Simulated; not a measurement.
Starting geometry of a relaxation of a model of amorphous Ta₁₆O₄₂Si, as a machine-learned potential (CHGNet) left it. It is a model cell: composition and starting density were chosen by hand, and all elements were melted together.

```
Ta16O42Si
1.0
    9.42309     0.00000     0.00000
    0.00000     9.42309     0.00000
    0.00000     0.00000     9.42309
Ta O Si
16 42 1
Direct
  0.71968   0.21838   0.45353
  0.13997   0.48986   0.78453
  0.35251   0.04211   0.42440
  0.35756   0.50177   0.18651
  0.47554   0.48586   0.54943
  0.89938   0.17695   0.79962
  0.14976   0.86884   0.17436
  0.45092   0.38224   0.84907
  0.44880   0.12550   0.06953
  0.56404   0.73103   0.79959
  0.04822   0.71594   0.50171
  0.66929   0.83938   0.49072
  0.22275   0.94250   0.78552
  0.99413   0.54865   0.13374
  0.81105   0.99757   0.15296
  0.04621   0.25533   0.28834
  0.79634   0.58287   0.12334
  0.64353   0.40559   0.45816
  0.20860   0.18987   0.38941
  0.60639   0.01195   0.09930
  0.35112   0.50525   0.40120
  0.24260   0.33006   0.84751
  0.92167   0.28908   0.43841
  0.71226   0.82050   0.26041
  0.94915   0.82888   0.14051
  0.56658   0.25650   0.94781
  0.97003   0.35925   0.80656
  0.07234   0.53640   0.59778
  0.51741   0.15339   0.41928
  0.76543   0.16675   0.25411
  0.84536   0.07649   0.96883
  0.76481   0.00901   0.46584
  0.76026   0.19673   0.65984
  0.85656   0.74404   0.52415
  0.15709   0.86725   0.39335
  0.41494   0.30458   0.17091
  0.59667   0.52496   0.80191
  0.31964   0.00680   0.20146
  0.16372   0.41804   0.20928
  0.38461   0.80599   0.81028
  0.57017   0.66446   0.58045
  0.15642   0.90520   0.97480
  0.53211   0.60899   0.21721
  0.12360   0.80027   0.67949
  0.66279   0.87593   0.69980
  0.48221   0.87775   0.42502
  0.23016   0.68589   0.16902
  0.31463   0.02641   0.61802
  0.46541   0.31270   0.65740
  0.07014   0.59173   0.94422
  0.33035   0.54227   0.70475
  0.63331   0.75499   0.98858
  0.37806   0.52579   0.98619
  0.01659   0.06974   0.20771
  0.35299   0.07476   0.90717
  0.01304   0.61692   0.32463
  0.94216   0.35496   0.12894
  0.05596   0.07286   0.74647
  0.66527   0.69139   0.14795
```

Level of theory: PBE, scalar-relativistic without spin-orbit coupling (plane waves to 420 eV, PAW). Sampling: the zone centre alone; Fermi-Dirac width 0.02 eV; no spin polarisation. The cell is held.

Bonds are counted up to Ta-Ta 3.12 Å, Ta-O 2.68 Å, Ta-Si 2.78 Å, O-O 1.58 Å, O-Si 2.12 Å, Si-Si 2.60 Å. Two cations that share two anions don't count as bonded, nor two that share one unless they lie closer than Ta-Ta 3.04 Å, Ta-Si 2.71 Å, Si-Si 2.38 Å.

**Question.** What does the relaxation do?

**Answer.** The energy falls by 6 meV/atom in 13 steps, and the largest force component goes from 0.57 to 0.027 eV/Å. Self-consistency was reached. Stress components of up to 2.6 GPa stay. Mean coordination at one set of cut-offs (metal atoms count anions alone where O, N, F or Cl are present): Ta 5.62 to 5.62, O 2.24 to 2.24, Si 4.00 to 4.00.

**Question.** Which 6 atoms move most, and how (Å, apart from the cell's own change and a common shift)?

**Answer.** 
```json
[
 {"atom": "O30", "dx": "0.37", "dy": "-0.03", "dz": "0.13"},
 {"atom": "O32", "dx": "-0.22", "dy": "0.08", "dz": "0.09"},
 {"atom": "O29", "dx": "0.04", "dy": "0.20", "dz": "-0.12"},
 {"atom": "Ta3", "dx": "0.07", "dy": "0.22", "dz": "-0.02"},
 {"atom": "O21", "dx": "0.03", "dy": "-0.21", "dz": "-0.02"},
 {"atom": "O20", "dx": "0.13", "dy": "0.10", "dz": "0.12"}
]
```
